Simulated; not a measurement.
Starting geometry of a relaxation of a model of amorphous Si25O52 on silicon (111), as a relaxation without the moments of this run left it. It is a model cell: composition and starting density were chosen by hand.

```
O52Si73
1.0
    7.73575     0.00000     0.00000
    0.00000    13.39871     0.00000
    0.00000     0.00000    20.96252
Si O
73 52
Direct
  0.25755   0.06430   0.03713
  0.97581   0.32555   0.02252
  0.25749   0.58088   0.01320
  0.02978   0.78687   0.01577
  0.68522   0.10327   0.02442
  0.45959   0.33297   0.01743
  0.73948   0.56832   0.03474
  0.56867   0.84524   0.01704
  0.00442   0.00204   0.07825
  0.22738   0.23816   0.05966
  0.00616   0.49526   0.05514
  0.30437   0.74947   0.04712
  0.51041   0.99135   0.07586
  0.70794   0.26494   0.06079
  0.48007   0.49090   0.05798
  0.77432   0.73159   0.06397
  0.96504   0.99602   0.18868
  0.23098   0.24054   0.17456
  0.99896   0.49567   0.16886
  0.26316   0.74869   0.16134
  0.48248   0.99758   0.18482
  0.72598   0.24864   0.17425
  0.48858   0.49231   0.16977
  0.77493   0.74264   0.17935
  0.97340   0.16676   0.21769
  0.23910   0.40739   0.20917
  0.03540   0.65606   0.21453
  0.22810   0.91021   0.21010
  0.48207   0.16710   0.21960
  0.74329   0.41629   0.20841
  0.51062   0.66272   0.19518
  0.72036   0.90521   0.22382
  0.96598   0.16410   0.33216
  0.21173   0.42463   0.32053
  0.21291   0.70294   0.41180
  0.29181   0.94112   0.31741
  0.45539   0.18239   0.33328
  0.73109   0.41936   0.32176
  0.46703   0.65976   0.30234
  0.61364   0.93316   0.32854
  0.22012   0.09378   0.37786
  0.97449   0.33554   0.36512
  0.16986   0.60035   0.32027
  0.12082   0.90460   0.41080
  0.69551   0.09168   0.37170
  0.46924   0.35349   0.36247
  0.71042   0.58890   0.34918
  0.45137   0.80122   0.36775
  0.64125   0.64476   0.83432
  0.44012   0.40632   0.51144
  0.21570   0.57989   0.66962
  0.06662   0.03213   0.90594
  0.04975   0.36427   0.63397
  0.60502   0.53390   0.70623
  0.53295   0.86622   0.79241
  0.99874   0.04122   0.69495
  0.32594   0.05419   0.59729
  0.52348   0.30869   0.74228
  0.30363   0.55034   0.90028
  0.06629   0.27204   0.88356
  0.65718   0.79026   0.55411
  0.72427   0.57811   0.49797
  0.81154   0.97087   0.47413
  0.67264   0.95798   0.92412
  0.36863   0.23469   0.61147
  0.66493   0.94294   0.65827
  0.13592   0.89041   0.79417
  0.16091   0.94749   0.52165
  0.33051   0.36317   0.87757
  0.02518   0.42689   0.50271
  0.01208   0.70720   0.87211
  0.25305   0.73193   0.55362
  0.89781   0.25249   0.75139
  0.69315   0.06721   0.45183
  0.03403   0.78842   0.81472
  0.57133   0.41352   0.70770
  0.98831   0.34800   0.44478
  0.16467   0.46301   0.65406
  0.48662   0.36094   0.44147
  0.66832   0.61127   0.42593
  0.82004   0.02549   0.65476
  0.43008   0.24168   0.68681
  0.46332   0.33205   0.93712
  0.16986   0.05060   0.65092
  0.57416   0.93112   0.85717
  0.15098   0.61581   0.86334
  0.88249   0.97045   0.91194
  0.49558   0.99107   0.62302
  0.63249   0.91792   0.73305
  0.45173   0.76869   0.55989
  0.89396   0.08252   0.03455
  0.02328   0.94067   0.73756
  0.98198   0.30282   0.81478
  0.91806   0.53020   0.48986
  0.97004   0.89959   0.03741
  0.23577   0.44345   0.51066
  0.91606   0.94719   0.40697
  0.82011   0.65777   0.87413
  0.41655   0.59198   0.69356
  0.49143   0.60401   0.88272
  0.69624   0.87465   0.49827
  0.18790   0.65375   0.60817
  0.72011   0.83921   0.62158
  0.59309   0.75181   0.80326
  0.13961   0.83487   0.55706
  0.16650   0.26941   0.61294
  0.98118   0.14294   0.73760
  0.67340   0.56271   0.77844
  0.05579   0.78409   0.40767
  0.33053   0.86153   0.77211
  0.23583   0.66900   0.48637
  0.92785   0.33064   0.69265
  0.04226   0.15048   0.88986
  0.03617   0.76990   0.93789
  0.69126   0.24357   0.76359
  0.41035   0.33156   0.80684
  0.46794   0.31689   0.56453
  0.74497   0.68086   0.54011
  0.96146   0.99767   0.52675
  0.95932   0.32418   0.94289
  0.16478   0.97429   0.84865
  0.57474   0.50043   0.52571
  0.93903   0.38851   0.56979
  0.20771   0.02608   0.96362
  0.62179   0.07155   0.95026
```

Calculation: PBE, scalar-relativistic without spin-orbit coupling (plane waves to 420 eV, PAW). Sampling: a 2×1×1 Γ-centred mesh; Fermi-Dirac width 0.01 eV; collinear spin, started from moments on atoms (at the end a net moment of 0.0 μB, with unpaired spins of both signs, a broken-symmetry state; no other order was tried). The cell may change along c alone.

Neighbours within Si-Si 2.60 Å, Si-O 1.90 Å, O-O 1.58 Å count as bonded. Two cations that share two anions don't count as bonded, nor two that share one unless they lie closer than Si-Si 2.38 Å.

Q: What does the relaxation do?

A: The energy falls by 0 meV/atom in 8 steps, and the largest force component goes from 0.38 to 0.029 eV/Å. Self-consistency was reached. The volume changes by -0.0 %, to 2172.4 Å³ (the energy change holds a step of up to some meV/atom where a fresh plane-wave basis is taken at the new cell). Stress components of up to 1.3 GPa stay. Mean coordination at one set of cut-offs (metal atoms count anions alone where O, N, F or Cl are present; crystal and film together): Si 3.95 to 3.95, O 2.00 to 2.00.

Q: Which 12 atoms move most, and how (Å, apart from the cell's own change and a common shift)?

A: 
```csv
atom,dx,dy,dz
O99,-0.06,-0.04,0.05
Si54,-0.06,0.00,0.02
Si51,-0.06,0.00,0.02
O108,0.00,0.03,-0.02
O102,0.02,0.00,0.01
Si7,0.00,0.00,-0.02
O98,0.01,-0.01,-0.02
O78,0.01,-0.02,-0.01
O106,-0.01,-0.01,-0.01
O116,0.01,0.01,0.00
O76,0.01,-0.01,-0.01
O104,0.00,0.01,0.01
```
